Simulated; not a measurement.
System: MgCO3 (R-3c, No. 167). Method: r²SCAN (plane waves, PAW).

Run with plane-wave cutoff 600 eV, 10×10×10 k mesh, scalar-relativistic PAW data made under PBE.

Computed at the level's own relaxed cell.

Estimate the Voigt–Reuss–Hill bulk modulus, Voigt–Reuss–Hill shear modulus (Hill average), Young modulus and Poisson ratio that the calculation returns.


Voigt–Reuss–Hill bulk modulus: 117 GPa
Voigt–Reuss–Hill shear modulus (Hill average): 71.7 GPa
Young modulus: 179 GPa
Poisson ratio: 0.246

Elastic constants are with the ions relaxed.

It cost roughly 70 core-minutes of CPU time.
